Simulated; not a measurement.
Take CdO in the rock salt structure (space group Fm-3m, No. 225) as the base.

```yaml
crystal:
  lattice:
    - [0.00000, 2.38379, 2.38379]
    - [2.38379, 0.00000, 2.38379]
    - [2.38379, 2.38379, 0.00000]
  atoms:
    - { symbol: O, position: [0.00000, 0.00000, 0.00000] }
    - { symbol: Cd, position: [0.50000, 0.50000, 0.50000] }
```

Cartesian axes are those of the cell as printed.

Level of theory: PBE (plane waves to 420 eV, PAW, no spin-orbit coupling).

Before the change:

The pressure comes out as 0.0 GPa and the shortest interatomic distance is 2.384 Å.

One thing is altered: strain tensor (xx, yy, zz, yz, xz, xy) = (−0.86, −0.53, −0.02, +0.39, −0.26, −1.34) %; the atoms relax in the strained cell.

Problem. How does this affect the pressure, energy relative to the base and shortest interatomic distance?

Solution. The pressure (mean of the normal stresses, compression positive) goes from zero to 1.9 GPa; the energy goes up by 2.9 meV/atom; the shortest interatomic distance drops by 0.020 Å (2.384 Å → 2.364 Å).

The mesh was chosen for an insulator and is coarse for the gapless case. Without a gap, meshes like the base's 12×12×12 leave anisotropic stresses uncertain by several tenths of a GPa, and small strain energies with them. Stability against distortions was not tested. All final runs are without spin polarisation.

The program is a code for electronic structure.
